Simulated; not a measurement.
A self-consistent single point of ZnF₂ (P4_2/mnm, 6 atoms in the cell) with the unnamed code.

Computed with PBE (plane waves, PAW; the unnamed code).

```
ZnF2
1.0
    4.58584     0.00000     0.00000
    0.00000     4.58584     0.00000
    0.00000     0.00000     3.05488
Zn F
2 4
Direct
  0.50000   0.50000   0.50000
  0.00000   0.00000   0.00000
  0.69686   0.69686   0.00000
  0.30314   0.30314   0.00000
  0.80314   0.19686   0.50000
  0.19686   0.80314   0.50000
```

Reference input (self-consistent single point, DFT, HSE06, plane waves, default PAW files made with PBE): basis.ecutwfc = 420 eV; kpoints.mp_grid.grid = 4 4 6; hamiltonian.xc = hse06; hamiltonian.pseudopotentials = {kind: paw} (the program's default PAW files); scf.occupations.method = fermi_dirac; scf.occupations.width = 0.01 eV. This run's input differs from it in these lines:

Unnamed-code input:
```diff
@@ -17,3 +17,3 @@
 hamiltonian:
-  xc: hse06
+  xc: pbe
   pseudopotentials: { kind: paw }
```

Log, with long lists cut:

```
SCF iter   1: F=—  HF=-9873.761195 eV  |F-HF|=—  |Δ(HF+E_count)|=         —  Δρ=1.10e-3  dr2=3.22e-4  ethr=1.77e-3  ⟨swp⟩=6.3  Hψ=3378  notcnv=0
all-band conjugate gradients solve this SCF's bands
preconditioner: auto → Resta (q_TF=auto, 2.634 Å⁻¹)
SCF iter   2: F=—  HF=-9873.762494 eV  |F-HF|=—  |Δ(HF+E_count)|=   1.30e-3  Δρ=5.33e-4  dr2=7.55e-5  ethr=6.20e-7  ⟨swp⟩=2.9  Hψ=1842  notcnv=0  defer=45
SCF iter   3: F=—  HF=-9873.762644 eV  |F-HF|=—  |Δ(HF+E_count)|=   1.51e-4  Δρ=2.70e-4  dr2=2.43e-5  ethr=1.45e-7  ⟨swp⟩=2.9  Hψ=1406  notcnv=0  defer=45
SCF iter   4: F=—  HF=-9873.762710 eV  |F-HF|=—  |Δ(HF+E_count)|=   6.56e-5  Δρ=7.26e-5  dr2=2.68e-6  ethr=4.68e-8  ⟨swp⟩=2.0  Hψ=1286  notcnv=0  defer=45
SCF iter   5: F=—  HF=-9873.762711 eV  |F-HF|=—  |Δ(HF+E_count)|=   5.99e-7  Δρ=3.23e-5  dr2=4.47e-7  ethr=5.15e-9  ⟨swp⟩=2.0  Hψ=1251  notcnv=0  defer=45
SCF iter   6: F=-9873.762711 eV  HF=-9873.762711 eV  |F-HF|=4.95e-8  |Δ(HF+E_count)|=   8.58e-8  Δρ=1.48e-5  dr2=9.19e-8  ethr=1.92e-10  ⟨swp⟩=7.7  Hψ=3642  notcnv=0
SCF 1 converged in 6 iterations: F = -9873.762711 eV  dr2 = 9.19e-8
Free energy (F): -9873.762711 eV
Internal energy: -9873.762711 eV  (E = F + TS)
E sigma→0 (E₀):  -9873.762711 eV
Fermi energy:    6.877298 eV
--- Forces (eV/Å), atoms counted from 1 ---
  atom   1  Zn     0.00000000     0.00000000     0.00000000
  atom   2  Zn     0.00000000    -0.00000000     0.00000000
  atom   3  F      0.10865386     0.10865386     0.00000000
  atom   4  F     -0.10865386    -0.10865386     0.00000000
  atom   5  F     -0.10865386     0.10865386     0.00000000
  atom   6  F      0.10865386    -0.10865386     0.00000000
--- Stress (GPa, compression-positive) ---
       16.792561       0.000000       0.000000
        0.000000      16.792561       0.000000
        0.000000       0.000000      19.629083
  P = ⅓ Tr σ = 17.7381 GPa (177.381 kbar)
  The stress holds the Pulay correction. Without it, at fixed plane waves, as pw.x and ABINIT print it: P = 16.8238 GPa
```

The run converged in 6 iterations. Against the reference run the pressure goes from 13.10 to 17.74 GPa, the largest force goes from 0.104 to 0.154 eV/Å and the gap on the mesh goes from 6.355 to 3.719 eV.

The starting cell comes from a database of computed structures (which also holds hypothetical and non-ambient phases and stackings), without a prior relaxation at this level. Its lattice was rescaled by a random factor within 2.5 % of one. With a pressure of about 18 GPa the cell is away from its equilibrium volume at this level. The unnamed code's pressure includes its estimate of the finite-basis (Pulay) stress. Without the estimate this run gives 16.82 GPa.
